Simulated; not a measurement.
A calculation on C11b WSi₂ returned lattice constant a 3.197 Å, lattice parameter c 7.807 Å, equilibrium volume per atom 13.30 Å³/atom, bulk modulus 233 GPa, cohesive energy 6.75 eV/atom.

For reference: lattice constant a 3.214 Å (measured, temperature not stated, not corrected to a static lattice; as tabulated in Pavlosiuk et al. (2022), arXiv:2202.05362); lattice parameter c 7.831 Å (measured, temperature not stated, not corrected to a static lattice; as tabulated in Pavlosiuk et al. (2022), arXiv:2202.05362).

Which level of theory produced these numbers?
(A) PBE-D4
(B) r²SCAN-D4
(C) revPBE
(D) r²SCAN+rVV10

A, PBE-D4

The others give: r²SCAN+rVV10 3.206 Å, 7.796 Å, 13.35 Å³/atom, 236 GPa, 6.34 eV/atom; r²SCAN-D4 3.202 Å, 7.787 Å, 13.31 Å³/atom, 238 GPa, 6.27 eV/atom; revPBE 3.239 Å, 7.889 Å, 13.80 Å³/atom, 212 GPa, 5.75 eV/atom.

Unless a cell is named, each level is at its own relaxed cell (PBE-D4 13.30, r²SCAN-D4 13.31, r²SCAN+rVV10 13.35, revPBE 13.80 Å³/atom).

The program's density-functional and Hartree–Fock values are scalar-relativistic unless marked +SOC, with PAW data made under PBE.
